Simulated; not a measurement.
Here is the system:

```
CELL_PARAMETERS angstrom
      3.63958     0.00000     0.00000
      0.00000     3.82701     0.00000
      0.00000     0.00000     6.46166
ATOMIC_POSITIONS crystal
  Ta 0.50000 0.00000 0.50000
  Ta 0.00000 0.00000 0.00000
  O  0.50000 0.50000 0.50000
  O  0.00000 0.00000 0.67951
  O  0.00000 0.00000 0.32049
  O  0.00000 0.50000 0.00000
  O  0.50000 0.00000 0.00000
```

No spin polarisation.

Calculations: PBEsol (plane waves to 420 eV, PAW, spin-orbit coupling left out). Settings: 9×9×5 k-points, 0.05 eV Fermi–Dirac smearing.

### Question
Predict the smallest direct gap.

### Answer
0.63 eV.

### Question
What gap character does the calculation give?

### Answer
Indirect, R → X.

### Question
Estimate the pressure (mean of the normal stresses, compression positive).

### Answer
4.31 GPa.

### Question
What space group does the calculation give?

### Answer
Pmmm (No. 47).

With Ta present, leaving out spin-orbit coupling can change the band edges. The cells carry an imposed strain or load. Whether these cells are dynamically stable was not tested. The cell was made from Ta2O5 (space group Pmmm, No. 47; a cell from a computed database, its experimental status unchecked) by this change: biaxial strain −0.83 %, plane normal [001], relaxed out of plane.

The program is a code for electronic structure.
